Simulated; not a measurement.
## Electron-phonon data for K (P6_3/mmc)

```xyz
2
Lattice="4.4631 0.0000 0.0000 -2.2315 3.8651 0.0000 0.0000 0.0000 7.4504" Properties=species:S:1:pos:R:3 pbc="T T T"
K      0.0000     2.5768     1.8626
K      2.2315     1.2884     5.5878
```

Computed with LDA, DFPT electron-phonon coupling, linearised Boltzmann equation (plane waves, PAW, scalar-relativistic). Condition of this run: functional LDA. Geometry: relaxed with this functional, without spin-orbit coupling.

| Item | Result |
|---|---|
| resistivity at 250 K | 4.4 (x), 4.4 (y), 4.6 (z) μΩ·cm |
| resistivity at 77 K | 1.23 (x), 1.23 (y), 1.30 (z) μΩ·cm |
| electron mean free path at 250 K (weighted by the current that each state carries) | 46 (x), 46 (y), 45 (z) nm |
| resistivity times mean free path for one path shared by all states (from the Fermi surface's area) | 20 ×10⁻¹⁶ Ω·m² |
| electron-phonon coupling λ | 0.116 |
| transport coupling λ_tr | 0.085 (x), 0.085 (y), 0.090 (z) |
| logarithmic mean phonon energy | 7.0 meV |
| density of states at the Fermi level | 0.74 states/(eV·spin·cell) |
| Drude plasma energy | 4.4 eV |
| Tc for μ* = 0.10 (anisotropic Eliashberg) | below 1 K |
| Tc for μ* = 0.13 (anisotropic Eliashberg) | below 1 K |

A metal at this level (no band gap). Only scattering by harmonic phonons is included (no impurities, grain boundaries, electron-electron scattering or thermal expansion). Spin-orbit coupling is left out. The run warned that the eigensolver left some states short of its tolerance. Halving the electron mesh (24x24x12) moves the resistivity by up to 8 % at 250 K, the mean free path by up to 3 %, the coupling by up to 4 %. Smearing 0.20 eV; phonons on a 4x4x2 q mesh, which this run doesn't test and which matters most at low temperature. Tc comes from the anisotropic Migdal-Eliashberg equations with μ*, a chosen number, referred to 7.8 meV.

K (P6_3/mmc) is not the form stable at room temperature and pressure; it is a metastable, high-pressure, high- or low-temperature or hypothetical form.
